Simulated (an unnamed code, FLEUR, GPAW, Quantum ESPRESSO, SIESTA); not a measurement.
Code comparison for CaNiN (P4_2/mmc, 6 atoms in the cell)

Self-consistent single point.

```
CaNiN
1.0
    3.53658     0.00000     0.00000
    0.00000     3.53658     0.00000
    0.00000     0.00000     7.04670
Ca Ni N
2 2 2
Direct
  0.00000   0.00000   0.75000
  0.00000   0.00000   0.25000
  0.50000   0.50000   0.00000
  0.50000   0.50000   0.50000
  0.50000   0.00000   0.50000
  0.00000   0.50000   0.00000
```
Moments meant for the start (each program seeds them in its own way; μB, in the order of the atoms Ca Ca Ni Ni N N): 0.0 0.0 2.0 2.0 0.0 0.0.

All programs got the same cell, k-point mesh and kind of occupations, and the same starting moments (in the unnamed code's words: kpoints.mp_grid.grid = 6 6 3; magnetization.spin_polarized = true; scf.occupations.method = gaussian; scf.occupations.width = 0.136 eV); potentials, basis and cutoffs are each program's usual ones.

```
code                                                                                                                                      model  pressure (GPa)  size of the net moment (μB/atom)  k-points           cutoff
----------------  -----------------------------------------------------------------------------------------------------------------------------  --------------  --------------------------------  --------  ---------------
SIESTA            GGA PBEsol, numerical atomic orbitals TZP, PseudoDojo PBEsol standard norm-conserving potentials (rewritten from UPF to PSML)            1.81                              0.06        60      grid 350 Ry
FLEUR                                                                           PBEsol, all-electron FLAPW (FLEUR), scalar-relativistic valence               –                              0.06        20  Kmax 4.7 1/bohr
unnamed                                                                                                         PBEsol, PAW files made with PBE           -2.87                              0.07        20           420 eV
Quantum ESPRESSO                                                          PBEsol, PseudoDojo standard norm-conserving (PBESOL) pseudopotentials           -2.65                              0.08        20           100 Ry
GPAW                                                                                      PBEsol, GPAW PAW datasets PBEsol (made by gpaw-setup)               –                              0.00        20           900 eV
```

A dash marks a value that a program does not give, or that is left out as unsure.

The spread over the programs that give each value: pressure within 4.68 GPa; size of the net moment within 0.08 μB/atom.

The starting cell comes from a database of computed structures (which also holds hypothetical and non-ambient phases and stackings), without a prior relaxation at this level. On the unnamed code's run: The moments shrank to a small part of their start, a low-spin state that need not be the lowest.

Problem. Why do the programs differ, and what cannot be compared?

Solution. Differences of this kind can come from the potentials, where these differ, and from what each basis and cutoff leave unconverged. The valence holds different numbers of electrons (SIESTA 66, FLEUR 62, the unnamed code 66, Quantum ESPRESSO 66, GPAW 62). The zero of total energies and Fermi levels follows the potentials and each program's conventions, so they are not compared here. SIESTA uses small atom-centred bases, whose incompleteness enters pressures, forces and empty levels differently from a plane-wave cutoff. FLEUR treats all electrons, but the usual bases taken here (sphere radii, linearisation, local orbitals, empty states) were not tested for convergence, so the values are no reference for the others. The unnamed code's pressure is given at a fixed set of plane waves, as the other plane-wave codes print theirs; with its correction for the finite basis it is -2.72 GPa. The pressure of GPAW is left out: its cutoff lies under the one at which its stress was checked. GPAW ended without a moment, while the other programs kept a small net one (0.06 to 0.08 μB/atom), so its run is in a different magnetic state; these runs don't show which state is lower. Site moments depend on each program's spheres or projections; the total moment of the cell does not. The programs reduce the same mesh by symmetry to different extents, which changes the work and not the result. In the pressure, SIESTA (by 4.57) lies more than 1 GPa from the median of the plane-wave programs.

Left out of this page: ABINIT (with a known weakness of the program).

Keys are those of the unnamed code.
